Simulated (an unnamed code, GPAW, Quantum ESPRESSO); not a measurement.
**KRhO3 (Pm-3m, 5 atoms in the cell) computed with different codes at matched settings**

Self-consistent single point, at a second geometry (lattice scaled by 0.98). First geometry:

```xyz
5
Lattice="3.9916 0.0000 0.0000 0.0000 3.9916 0.0000 0.0000 0.0000 3.9916" Properties=species:S:1:pos:R:3 pbc="T T T"
K      0.0000     0.0000     0.0000
Rh     1.9958     1.9958     1.9958
O      1.9958     1.9958     0.0000
O      0.0000     1.9958     1.9958
O      1.9958     0.0000     1.9958
```
Moments meant for the start (each program seeds them in its own way; μB, in the order of the atoms K Rh O O O): 0.0 1.0 0.0 0.0 0.0.

Shared settings, as the unnamed code writes them: kpoints.mp_grid.grid = 9 9 9; scf.occupations.method = fermi_dirac; scf.occupations.width = 0.01 Ry. Potentials and cutoffs stand in the table.

| code | model | ΔF from the first geometry (meV/atom) | pressure (GPa) | cutoff |
|---|---|---|---|---|
| Quantum ESPRESSO | LDA (PZ), GBRV 1.5 ultrasoft (LDA) pseudopotentials | -49.8 | -8.00 | 40 Ry |
| GPAW | LDA (Perdew-Wang 92), GPAW PAW datasets LDA (gpaw-data 1.0.1) | -54.7 | – | 900 eV |
| unnamed code | LDA (PW92), PAW files made with PBE | -55.3 | -8.65 | 30.9 Ry |

For Quantum ESPRESSO (by 0.7 GPa) the energy change implies a higher mean pressure, against the two pressures, than for the other programs: a sign of finite-basis (Pulay) stress.

A dash marks a value that a program does not give, or that is left out as unsure.

On the unnamed code's run: the starting moments vanished: the run ended non-magnetic. At the first geometry a weak ferromagnetic moment was left (0.36 μB per cell in the unnamed code, 0.26 μB in GPAW), so ΔF also holds the loss of this moment on compression. The program warned that a starting moment was not kept.

The spread over the programs that give each value: ΔF from the first geometry within 5.5 meV/atom; pressure within 0.65 GPa.

The unnamed code's pressure is given at a fixed set of plane waves, as the other plane-wave codes print theirs; with its correction for the finite basis it is -8.11 GPa (the shift of 0.54 GPa shows how far the cutoff is from converged). The pressure of GPAW is left out: its cutoff lies under the one at which its stress was checked. The same LDA comes in different parametrisations, which differ slightly.

The starting cell comes from a database of computed structures (which also holds hypothetical and non-ambient phases and stackings), without a prior relaxation at this level. For this run, on top of that: lattice scaled by 0.98.

Left out of this page: SIESTA (failed or unconverged).

Keys are those of the unnamed code.
